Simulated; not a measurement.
The parent structure is HgI2 in the 2H-MoS2 type structure (space group P6_3/mmc, No. 194; a = 4.071 Å, c = 13.559 Å; a hypothetical phase, not in the database extracts checked; layered, stacked along the Cartesian z axis).

Modification: the layers are restacked (one layer a cell, next layer not shifted, start P-6m2; a/√3 is a third of the long diagonal of a hexagonal layer's cell, and shifts in brackets are in units of the in-plane vectors) and relaxed.

Levels (PAW, earlier PAW set): PBEsol-D3(BJ) (420 eV, no spin-orbit coupling); r2SCAN (500 eV, spin-orbit coupling left out); HSE06 (420 eV, spin-orbit coupling left out); PBEsol+SOC (420 eV, with spin-orbit coupling).

One geometry, relaxed with PBEsol-D3(BJ), under each level:

The valence-band top lists the three highest levels at Γ (Kramers pairs under SOC), from the VBM.

| level | band gap | valence-band top at Γ | hole mass |
|---|---|---|---|
| PBEsol-D3(BJ) | 0.31 eV | – | – |
| r2SCAN | 0.58 eV | – | 0.26 mₑ along c, 3.0 mₑ across (at K) |
| HSE06 | 1.11 eV | – | – |
| PBEsol+SOC | 0.24 eV | 0.00, -0.45, -0.69 eV | 2.4 mₑ along c, 0.48 mₑ across (at Γ) |

Single points use the geometry relaxed with PBEsol-D3(BJ). HSE06 gaps are upper bounds (no full band path). Differences between runs with and without spin-orbit coupling are approximate. With Hg and I present, leaving out spin-orbit coupling can change the band edges. Masses are band curvatures over ±0.01 Å⁻¹ around the edge. Stability against distortions was not tested. The runs without spin-orbit coupling are not spin-polarised. A zero or small gap of HgI2 can be the functional's error rather than a property of the material.
